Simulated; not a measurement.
C vacancy + 1 H in diamond. Computed with PBE, PAW (plane waves to 420 eV).

Input:

Input:
```yaml
crystal:
  lattice:
    - [7.1430996, 0.0, 0.0]
    - [0.0, 7.1430996, 0.0]
    - [0.0, 0.0, 7.1430996]
  atoms:
    - { symbol: C, position: [0.0026405282, 0.2534739644, 0.2529903594] }
    - { symbol: C, position: [0.1359912152, 0.1364724401, 0.1359844327] }
    - { symbol: C, position: [0.1254018697, 0.3774172009, 0.3769356431] }
    - { symbol: C, position: [0.2529940964, 0.0031203385, 0.2529899006] }
    - { symbol: C, position: [0.2529965076, 0.2534761311, 0.0026347819] }
    - { symbol: C, position: [0.3769380414, 0.1258831337, 0.3769366912] }
    - { symbol: C, position: [0.3769381382, 0.3774177983, 0.1254030464] }
    - { symbol: C, position: [-0.0002906964, 0.0001887126, 0.4993144044] }
    - { symbol: C, position: [0.0005936346, 0.2468596206, 0.7521527294] }
    - { symbol: C, position: [0.1242709504, 0.1247519984, 0.6247019674] }
    - { symbol: C, position: [0.1248328392, 0.3743865716, 0.8765965222] }
    - { symbol: C, position: [0.2463764362, 0.0010746051, 0.7521538217] }
    - { symbol: C, position: [0.2502128673, 0.2506941339, 0.5010247618] }
    - { symbol: C, position: [0.3739065831, 0.1253147615, 0.8765952311] }
    - { symbol: C, position: [0.3746885727, 0.3751711277, 0.6252205158] }
    - { symbol: C, position: [-0.0002892639, 0.4997984051, -0.0002928781] }
    - { symbol: C, position: [0.0005946336, 0.7526373011, 0.2463712669] }
    - { symbol: C, position: [0.1242734644, 0.6251850593, 0.1242684043] }
    - { symbol: C, position: [0.1248312176, 0.8770811898, 0.3739000344] }
    - { symbol: C, position: [0.2502133061, 0.5015071914, 0.2502121807] }
    - { symbol: C, position: [0.2463796599, 0.7526362237, 0.0005928544] }
    - { symbol: C, position: [0.3746896513, 0.6257048677, 0.3746883783] }
    - { symbol: C, position: [0.3739066812, 0.877080523, 0.1248319966] }
    - { symbol: C, position: [0.000302339, 0.5006610282, 0.5001768186] }
    - { symbol: C, position: [-0.0016621518, 0.7500573376, 0.7495757288] }
    - { symbol: C, position: [0.125438357, 0.6236445559, 0.6231595863] }
    - { symbol: C, position: [0.1325734488, 0.8605831962, 0.860102307] }
    - { symbol: C, position: [0.2491749075, 0.4997487709, 0.7500824175] }
    - { symbol: C, position: [0.249174358, 0.7505681564, 0.4992637432] }
    - { symbol: C, position: [0.3750279112, 0.6242480909, 0.8736196456] }
    - { symbol: C, position: [0.3750268041, 0.8741019977, 0.623767697] }
    - { symbol: C, position: [0.4993187175, 0.0001917834, -0.0002920039] }
    - { symbol: C, position: [0.5010265554, 0.2506947613, 0.2502126222] }
    - { symbol: C, position: [0.6247048737, 0.1247549762, 0.1242690901] }
    - { symbol: C, position: [0.6252237778, 0.3751713097, 0.3746883203] }
    - { symbol: C, position: [0.7521540607, 0.0010743546, 0.2463724397] }
    - { symbol: C, position: [0.7521540235, 0.2468616594, 0.0005915371] }
    - { symbol: C, position: [0.8765988318, 0.1253118813, 0.3739002239] }
    - { symbol: C, position: [0.8765992528, 0.3743859205, 0.1248309355] }
    - { symbol: C, position: [0.5001793055, 0.0007830372, 0.5001771152] }
    - { symbol: C, position: [0.4992663296, 0.2496575543, 0.7500813539] }
    - { symbol: C, position: [0.6231623575, 0.1259208563, 0.6231582255] }
    - { symbol: C, position: [0.6237671168, 0.3755091299, 0.8736184939] }
    - { symbol: C, position: [0.74957714, -0.0011802043, 0.7495763485] }
    - { symbol: C, position: [0.7500868499, 0.2496566663, 0.4992625993] }
    - { symbol: C, position: [0.8600996183, 0.1330590976, 0.8600992865] }
    - { symbol: C, position: [0.8736207626, 0.375509381, 0.6237663273] }
    - { symbol: C, position: [0.5001770732, 0.5006579458, 0.0003018904] }
    - { symbol: C, position: [0.4992660978, 0.7505664679, 0.249173999] }
    - { symbol: C, position: [0.6231606768, 0.6236415404, 0.125437013] }
    - { symbol: C, position: [0.6237695498, 0.8741032722, 0.3750228924] }
    - { symbol: C, position: [0.7500859218, 0.4997477738, 0.2491736294] }
    - { symbol: C, position: [0.7495687993, 0.7500494099, -0.001660258] }
    - { symbol: C, position: [0.8736231646, 0.6242502362, 0.3750227883] }
    - { symbol: C, position: [0.8601030585, 0.8605853536, 0.1325576839] }
    - { symbol: C, position: [0.4997826274, 0.5002651422, 0.4997819861] }
    - { symbol: C, position: [0.4990466138, 0.7500628461, 0.7495802085] }
    - { symbol: C, position: [0.6244848951, 0.6249656363, 0.6244817467] }
    - { symbol: C, position: [0.6232994159, 0.8751540183, 0.8746731914] }
    - { symbol: C, position: [0.7495818563, 0.4995286134, 0.7495800165] }
    - { symbol: C, position: [0.7495832593, 0.7500638684, 0.4990434662] }
    - { symbol: C, position: [0.8746723109, 0.623778786, 0.874672556] }
    - { symbol: C, position: [0.8746743442, 0.8751551691, 0.6232990824] }
    - { symbol: H, position: [0.0502560059, 0.0507459051, 0.0502406622] }
  host:
    repeats: [2, 2, 2]
    atoms:
      - { symbol: C, position: [0.0, 0.0, 0.0] }
      - { symbol: C, position: [0.0, 0.5, 0.5] }
      - { symbol: C, position: [0.25, 0.25, 0.25] }
      - { symbol: C, position: [0.25, 0.75, 0.75] }
      - { symbol: C, position: [0.5, 0.0, 0.5] }
      - { symbol: C, position: [0.5, 0.5, 0.0] }
      - { symbol: C, position: [0.75, 0.25, 0.75] }
      - { symbol: C, position: [0.75, 0.75, 0.25] }
basis:
  ecutwfc: 420
  ecutrho_ratio: 4
  xc_grid: 2
kpoints:
  mp_grid: { grid: [2, 2, 2], shift: [0.5, 0.5, 0.5] }
hamiltonian:
  xc: pbe
  dispersion: none
  pseudopotentials: { kind: paw }
total_charge: 1
scf:
  n_extra_bands: 10
  occupations: { method: fermi_dirac, width: 0.01 }
checkpoint:
  read: qp1m0.run
  write: qp1m0.mesh.run
  write_every: 1000
  write_wavefunctions: false
output:
  forces: true
  charged_corrections:
    epsilon: 5.849
    static_epsilon: 5.849
    defect_position: [0.0, 0.0, 0.0]
  eigenvalues: true
  eigenstates:
    kpoints:
      - [0.0, 0.0, 0.0]
    e_range: [-5.1, 5.1]
    localisation: true
```

Log, shortened and rounded:

```
WARN the atoms were moved onto the symmetric positions of the space group found under crystal.symmetry.tolerance 1.0e-5 (fractional …
WARN at least one further symmetry operation maps every atom of the structure, as the run holds it, onto an atom to within 2.39e-5 (fractional), and is not …
WARN checkpoint.read: the run can stay near the saved state's solution: 9 site(s) moved relative to the saved geometry (max |Δs| = 4.259e-6 fractional) …
WARN dft: RAYON_NUM_THREADS=4 ignored (pool sized by the plan → 4); use --threads N
Pseudopotentials: kind: paw
Pseudopotential: C, paw, valence charge 4
Pseudopotential: H, paw, valence charge 1
Functional definition: PBE
density extrapolation: transplant  |δρ|_rms = 1.175e-1 e/Å³  SAD shift = 6.389e-6 e/Å³
Crystal: 64 atoms, lattice volume = 364.469 Å³
Basis set: ecut = 420 eV, 7123 PW (Γ), exchange–correlation on 96×96×96 points (8 copies of the dense FFT grid, shifted against one another)
Bands: 136, of which v1, the nominal top of the filled ones, is band 126 counted from 1 (125 counted from 0)
Symmetry: 2 space group operations
Space group: Cm (ITA 8), of the structure as read, at distance tolerance 7.1e-5 Å
k-points: 3 of 8 (time reversal used)
Initial density: read from a saved state, or passed on in memory by an earlier SCF of this step, an earlier step, the calling program or the single point that …
Initial wavefunctions: pseudopotential atomic-orbital guess
Eigensolver: davidson
Functional: x = pbe(κ = 0.804, μ = 0.219515), c = pbe(β = 0.066725)
iter 1 solved again at ethr=5.31e-8 eV; its pass at ethr=3.10e-3 eV (dr2=1.34e-4 eV) is discarded
SCF iter   1: F=—  HF=-15824.999060 eV  |F-HF|=—  |Δ(HF+E_count)|=         —  Δρ=1.72e-6  dr2=4.00e-9  ethr=5.31e-8  ⟨swp⟩=4.0  Hψ=3284  notcnv=0
all-band conjugate gradients solve this SCF's bands
preconditioner: auto → Resta (q_TF=auto, 2.566 Å⁻¹)
SCF iter   2: F=—  HF=-15825.001275 eV  |F-HF|=—  |Δ(HF+E_count)|=   2.22e-3  Δρ=7.38e-7  dr2=7.17e-10  ethr=1.59e-12  ⟨swp⟩=2.3  Hψ=1799  notcnv=0
iter 3 did not close the SCF: its close was put off for the readings that it lacked (scf_convergence_deferred on its scf_iter line)
SCF iter   3: F=-15825.001275 eV  HF=-15825.001275 eV  |F-HF|=2.58e-10  |Δ(HF+E_count)|=  3.66e-10  Δρ=5.14e-7  dr2=3.56e-10  ethr=1.00e-12  ⟨swp⟩=1.0  Hψ=408  notcnv=0
iter 4 did not close the SCF: its close was put off for the readings that it lacked (scf_convergence_deferred on its scf_iter line)
SCF iter   4: F=-15825.001275 eV  HF=-15825.001275 eV  |F-HF|=7.28e-12  |Δ(HF+E_count)|=  3.07e-10  Δρ=8.73e-8  dr2=1.38e-11  ethr=1.00e-12  ⟨swp⟩=1.0  Hψ=408  notcnv=0
iter 5 did not close the SCF: its close was put off for the readings that it lacked (scf_convergence_deferred on its scf_iter line)
SCF iter   5: F=-15825.001275 eV  HF=-15825.001275 eV  |F-HF|=3.64e-12  |Δ(HF+E_count)|=  5.46e-12  Δρ=4.09e-8  dr2=1.85e-12  ethr=1.00e-12  ⟨swp⟩=1.0  Hψ=408  notcnv=0
iter 6 did not close the SCF: its close was put off for the readings that it lacked (scf_convergence_deferred on its scf_iter line)
SCF iter   6: F=-15825.001275 eV  HF=-15825.001275 eV  |F-HF|=3.64e-12  |Δ(HF+E_count)|=    0.00e0  Δρ=2.82e-8  dr2=1.06e-12  ethr=1.00e-12  ⟨swp⟩=1.0  Hψ=408  notcnv=0
SCF iter   7: F=-15825.001275 eV  HF=-15825.001275 eV  |F-HF|=0.00e0  |Δ(HF+E_count)|=  3.64e-12  Δρ=1.84e-8  dr2=4.78e-13  ethr=1.00e-12  ⟨swp⟩=1.0  Hψ=828  notcnv=0
SCF 1 converged in 7 iterations: F = -15825.001275 eV  dr2 = 4.78e-13
NSCF: frozen V_eff on 1 k-points
SCF converged after 7 iterations
Stability not checked: this state was not tested for a lower state beside it, because too few of the mixer's solves of this state at the end of the SCF gave a …
Free energy (F): -15825.001275 eV
Harris-Foulkes:  -15825.001275 eV  (|F-HF|=0.00e0)
Internal energy: -15825.001275 eV  (E = F + TS)
E sigma→0 (E₀):  -15825.001275 eV
Fermi energy:    13.343173 eV
--- Per-component energies (eV) ---
  E_band       = 1017.283443
  E_kinetic    = 5787.903929
  E_local      = -4076.619531  (includes V_loc(G=0)·N_el)
  E_nonlocal   = 1679.498140
  E_hartree    = 922.068803
  E_xc         = -3061.883117
  E_vxc        = -3800.458809  (∫ρ·V_xc dr)
  E_paw        = -6248.910723  (= ΣΔE_a)
  E_vpaw       = -417.177004  (= ΣTr[D̂ρ^β])
  E_aug_tail   = -0.000914  (compensation charges beyond the density's cutoff)
  E_ewald      = -10827.057861
  E_smearing   = -0.000000  (= −TS)
  E_closure    = -0.000000  (closes the sum)
  E_deformation_potential = 21.228078  (in the stress; not in F)
  Σ components = -15825.001275   (vs F -15825.001275, Δ=0.00e0)
  [band-id]    e_kinetic+e_local+e_nonlocal+2·e_hartree+e_vxc+e_vpaw+e_augmentation_tail = 1017.283416   (vs E_band 1017.283443, Δ=-2.67e-5)
--- Forces (eV/Å), atoms counted from 1 ---
  atom   1  C     -0.00374913    -0.00034806    -0.00017875
  atom   2  C      0.00280721     0.00280721     0.00259388
  atom   3  C      0.00143754    -0.00038677    -0.00061589
  atom   4  C     -0.00034806    -0.00374913    -0.00017875
  atom   5  C     -0.00035720    -0.00035720    -0.00300069
  atom   6  C     -0.00038677     0.00143754    -0.00061589
  atom   7  C     -0.00045932    -0.00045932     0.00070024
  atom   8  C      0.00058790     0.00058790     0.00020318
  atom   9  C      0.00192180    -0.00085023     0.00044467
  atom  10  C     -0.00059459    -0.00059459     0.00090322
  atom  11  C      0.00071364     0.00013005     0.00046358
  atom  12  C     -0.00085023     0.00192180     0.00044467
  atom  13  C     -0.00031484    -0.00031484    -0.00045351
  atom  14  C      0.00013005     0.00071364     0.00046358
  atom  15  C     -0.00011714    -0.00011714     0.00065989
  atom  16  C      0.00021703     0.00003106     0.00033629
  atom  17  C      0.00156276     0.00062606    -0.00104940
  atom  18  C     -0.00076899     0.00081985    -0.00040587
  atom  19  C      0.00097994     0.00040906     0.00032683
  atom  20  C     -0.00028877    -0.00034314    -0.00029996
  atom  21  C     -0.00111684     0.00044006     0.00166537
  atom  22  C     -0.00029339     0.00061069    -0.00032998
  atom  23  C      0.00021378     0.00049366     0.00049622
  atom  24  C      0.00028850    -0.00025459    -0.00027513
  atom  25  C     -0.00446004     0.00166597     0.00170060
  atom  26  C      0.00270384    -0.00037139    -0.00021652
  atom  27  C      0.00195385    -0.00131547    -0.00108978
  atom  28  C     -0.00028653    -0.00062709     0.00096050
  atom  29  C     -0.00022240     0.00059326    -0.00046662
  atom  30  C     -0.00001845    -0.00067278    -0.00186720
  atom  31  C     -0.00000383    -0.00178861    -0.00114248
  atom  32  C      0.00003106     0.00021703     0.00033629
  atom  33  C     -0.00034314    -0.00028877    -0.00029996
  atom  34  C      0.00081985    -0.00076899    -0.00040587
  atom  35  C      0.00061069    -0.00029339    -0.00032998
  atom  36  C      0.00062606     0.00156276    -0.00104940
  atom  37  C      0.00044006    -0.00111684     0.00166537
  atom  38  C      0.00040906     0.00097994     0.00032683
  atom  39  C      0.00049366     0.00021378     0.00049622
  atom  40  C     -0.00025459     0.00028850    -0.00027513
  atom  41  C     -0.00062709    -0.00028653     0.00096050
  atom  42  C     -0.00037139     0.00270384    -0.00021652
  atom  43  C     -0.00067278    -0.00001845    -0.00186720
  atom  44  C      0.00166597    -0.00446004     0.00170060
  atom  45  C      0.00059326    -0.00022240    -0.00046662
  atom  46  C     -0.00131547     0.00195385    -0.00108978
  atom  47  C     -0.00178861    -0.00000383    -0.00114248
  atom  48  C      0.00012973     0.00012973     0.00017175
  atom  49  C     -0.00059796     0.00072207    -0.00018710
  atom  50  C     -0.00051235    -0.00051235     0.00298834
  atom  51  C     -0.00070272    -0.00205832     0.00022624
  atom  52  C      0.00072207    -0.00059796    -0.00018710
  atom  53  C      0.00305383     0.00305383    -0.00568244
  atom  54  C     -0.00205832    -0.00070272     0.00022624
  atom  55  C     -0.00100663    -0.00100663     0.00415457
  atom  56  C     -0.00076455    -0.00076455    -0.00095958
  atom  57  C     -0.00060818     0.00002492     0.00000450
  atom  58  C      0.00083988     0.00083988     0.00076292
  atom  59  C      0.00179628     0.00077790     0.00061744
  atom  60  C      0.00002492    -0.00060818     0.00000450
  atom  61  C     -0.00001826    -0.00001826    -0.00037019
  atom  62  C      0.00077790     0.00179628     0.00061744
  atom  63  C      0.00072177     0.00072177     0.00153282
  atom  64  H     -0.00299543    -0.00299543    -0.00243981
  max |Σ_I F_I| component: 2.82e-7 eV/Å
--- Charged-cell corrections in eV (Makov–Payne, q = +1.000 e, ε = 5.849) ---
  F (periodic)     = -15825.001275  (uncorrected; the corrections below are reported, never added to it)
  E_corr1          = +0.488943  (monopole, q²α_M/2εL)
  F Makov-Payne    = -15824.512332  (F + E_corr1; no measured alignment; for a localised charge, not one spread in a band: unchecked)
  no potential alignment in this run, which stands beside a crystal …
--- Band table (eV) ---
  k-point 0: bands = [bands 115 to 136 of 136] ["10.1105", "10.2924", "10.2924", "10.8031", "10.8031", "10.9287", "10.9287", "10.9530", "11.1491", "12.0194", "12.0194", "12.2760", "14.1753", "14.1755", "18.0495", "18.0496", "18.0832", "18.2630", "18.3592", "18.3593", "18.9199", "18.9199"]
  k-point 1: bands = [bands 115 to 136 of 136] ["10.1522", "10.2363", "10.3545", "10.6726", "10.8138", "10.9255", "10.9576", "10.9999", "11.1254", "11.8657", "11.9924", "13.0010", "13.6854", "14.1852", "18.0127", "18.0402", "18.0730", "18.2983", "18.3402", "18.3776", "18.8847", "18.9384"]
  k-point 2: bands = [bands 115 to 136 of 136] ["10.1522", "10.2364", "10.3545", "10.6726", "10.8137", "10.9256", "10.9576", "10.9999", "11.1254", "11.8657", "11.9924", "13.0011", "13.6852", "14.1853", "18.0127", "18.0402", "18.0730", "18.2984", "18.3402", "18.3775", "18.8847", "18.9384"]
```
